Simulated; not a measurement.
Given:

```xyz
3
Lattice="4.3527 0.0000 0.0000 -2.1763 3.7695 0.0000 0.0000 0.0000 2.7126" Properties=species:S:1:pos:R:3 pbc="T T T"
Ti     0.0000     0.0000     0.0000
Ti     0.0000     2.5130     1.3563
Ti     2.1763     1.2565     1.3563
```

Level of theory: PBEsol, DFPT electron-phonon coupling, linearised Boltzmann equation (plane waves, PAW, scalar-relativistic). Condition of this run: hydrostatic pressure 15 GPa (the target of the relaxation). Geometry: relaxed with this functional, without spin-orbit coupling, then loaded as said.

Task: Estimate the phonon-limited resistivity at 300 K, by direction if it differs.

Result: 39 (x), 39 (y), 37 (z) μΩ·cm.

Task: And the electrons' mean free path at that temperature?

Result: 3.1 (x), 3.1 (y), 3.5 (z) nm, weighted by the current that each state carries. Wires not much wider than this gain resistivity from their walls.

A metal at this level (no band gap). Only scattering by harmonic phonons is included (no impurities, grain boundaries, electron-electron scattering or thermal expansion). Spin-orbit coupling is left out. Halving the electron mesh (24x24x32) moves the resistivity by up to 6 % at 300 K, the mean free path by up to 9 %. Smearing 0.20 eV; phonons on a 4x4x5 q mesh, which this run doesn't test.

Ti under load (space group P6/mmm) is not the form stable at room temperature and pressure; it is a metastable, high-pressure, high- or low-temperature or hypothetical form.
